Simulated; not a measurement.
# Rb2NaCrF6, response to strain

The parent structure is Rb2NaCrF6 (space group Fm-3m, No. 225; ferromagnetic).

```xyz
10
Lattice="0.0000 4.1974 4.1974 4.1974 0.0000 4.1974 4.1974 4.1974 0.0000" Properties=species:S:1:pos:R:3 pbc="T T T"
Rb     6.2961     6.2961     6.2961
Rb     2.0987     2.0987     2.0987
Na     4.1974     4.1974     4.1974
Cr     0.0000     0.0000     0.0000
F      4.1974     6.4750     4.1974
F      4.1974     1.9197     4.1974
F      1.9197     4.1974     4.1974
F      6.4750     4.1974     4.1974
F      4.1974     4.1974     6.4750
F      4.1974     4.1974     1.9197
```

Cartesian axes are those of the cell as printed.

Strains are applied to the cell and any free atomic positions relax; under biaxial strain the out-of-plane vector relaxes too; under stress the whole cell relaxes.

Computed with r2SCAN (PAW; 500 eV plane waves; no spin-orbit coupling), earlier PAW set.

Notes on the quantities. energy relative to the base: free energy F.

```tsv
variant	space group	band gap	energy relative to the base	largest site moment	volume per atom
base	Fm-3m (No. 225)	3.58 eV	0 meV/atom	2.40 μB	14.79 Å³
biaxial strain −0.92 %, plane normal [001], relaxed out of plane	I4/mmm (No. 139)	3.57 eV	+0.8 meV/atom	2.39 μB	14.60 Å³
biaxial strain +0.99 %, plane normal [001], relaxed out of plane	I4/mmm (No. 139)	3.55 eV	+0.9 meV/atom	2.40 μB	15.00 Å³
biaxial strain +0.70 %, plane normal [111], relaxed out of plane	R-3m (No. 166)	3.57 eV	+0.4 meV/atom	2.40 μB	14.92 Å³
isotropic strain +1.26 %	Fm-3m (No. 225)	3.55 eV	+3.0 meV/atom	2.41 μB	15.36 Å³
uniaxial strain ε_xx = +2.75 %	I4/mmm (No. 139)	[?]	[?]	2.40 μB	15.20 Å³
uniaxial strain ε_yy = −4.83 %	I4/mmm (No. 139)	3.56 eV	+12 meV/atom	2.36 μB	14.08 Å³
uniaxial stress, 8 GPa compression along z	I4/mmm (No. 139)	3.49 eV	+22 meV/atom	2.35 μB	14.32 Å³
```

Task: Complete the table.

Result: 
- uniaxial strain ε_xx = +2.75 %, band gap: 3.51 eV
- uniaxial strain ε_xx = +2.75 %, energy relative to the base: +2.8 meV/atom

Gaps are read on the SCF mesh and a high-symmetry path. Beyond what the load breaks, stability against distortions was not tested. No Hubbard U is applied and the magnetic state is the run's own (Rb2NaCrF6 ferromagnetic); small cells can't hold the antiferromagnetic order that many such compounds have, so gaps and moments can be off.
